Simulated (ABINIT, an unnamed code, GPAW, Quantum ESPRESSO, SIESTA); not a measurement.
TlBr (Pm-3m, 2 atoms in the cell) computed with different codes at matched settings

Self-consistent single point.

```
CELL_PARAMETERS angstrom
      3.99000     0.00000     0.00000
      0.00000     3.99000     0.00000
      0.00000     0.00000     3.99000
ATOMIC_POSITIONS crystal
  Tl 0.00000 0.00000 0.00000
  Br 0.50000 0.50000 0.50000
```

Shared settings, as the unnamed code writes them: kpoints.mp_grid.grid = 3 3 3; scf.occupations.method = fermi_dirac; scf.occupations.width = 0.02 eV. Potentials and cutoffs stand in the table.

```tsv
code	model	pressure (GPa)	gap on the mesh (eV)	cutoff
SIESTA	GGA PBE, numerical atomic orbitals DZP, PseudoDojo PBE standard norm-conserving potentials (rewritten from UPF to PSML)	0.23	3.690	grid 350 Ry
ABINIT	PBE, norm-conserving pseudopotentials (PseudoDojo nc-sr-05 PBE standard)	0.86	3.628	30 Ha
Quantum ESPRESSO	PBE, PSlibrary PAW (PBE) pseudopotentials	0.33	3.628	55 Ry
GPAW	PBE, GPAW PAW datasets PBE (gpaw-data 1.0.1)	0.84	3.599	600 eV
unnamed code	PBE, default PAW files	0.89	3.626	default
```

Gaps are read on the mesh. Another mesh or the band path gives a smaller gap, so these values are not converged in the mesh.

On the unnamed code's run: spin-orbit coupling is off.

The spread over the programs that give each value: pressure within 0.66 GPa; gap on the mesh within 0.091 eV.

SIESTA uses small atom-centred bases, whose incompleteness enters pressures, forces and empty levels differently from a plane-wave cutoff. The unnamed code's pressure is given at a fixed set of plane waves, as the other plane-wave codes print theirs.

On the base mesh (8 8 8) the same programs gave: the unnamed code pressure 1.01 GPa, gap on the mesh 1.876 eV; Quantum ESPRESSO pressure 0.44 GPa, gap on the mesh 1.882 eV; ABINIT pressure 0.97 GPa, gap on the mesh 1.884 eV; GPAW pressure 0.96 GPa, gap on the mesh 1.830 eV; SIESTA pressure 0.38 GPa, gap on the mesh 1.939 eV.

The values differ from the base mesh's, so the mesh still matters here: the table compares the programs at equal settings.

The starting cell has typed, rounded lattice constants, without a prior relaxation at this level.

Left out of this page: CP2K (on another mesh); Elk (not drawn, or without a comparable value).

Keys are those of the unnamed code.
